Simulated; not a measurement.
Base system: ZnF₂ in the rutile structure (space group P4_2/mnm, No. 136; a = 4.717 Å, c = 3.129 Å). Axes: x, y, z lie along a, b, c of the conventional cell.

The values are results of PBEsol, no spin-orbit coupling, not measurements.

Now apply this change: uniaxial strain ε_zz = +2.40 %, all other strain components held at zero; the atoms relax in the strained cell.

### Question
Predict the stress tensor and what it implies for the stiffness.

### Answer
Stress of the strained cell less that of the base (GPa, compression positive):
```
  -2.12    0.00    0.00
   0.00   -2.12    0.00
   0.00    0.00   -4.45
```

Then −Δσ_ii/ε with ε = 0.0240 gives secant stiffness values (nonlinear terms included at this strain): C33 ≈ 186 GPa, C13 ≈ 88 GPa and C23 ≈ 88 GPa.

No phonon test of stability was made.
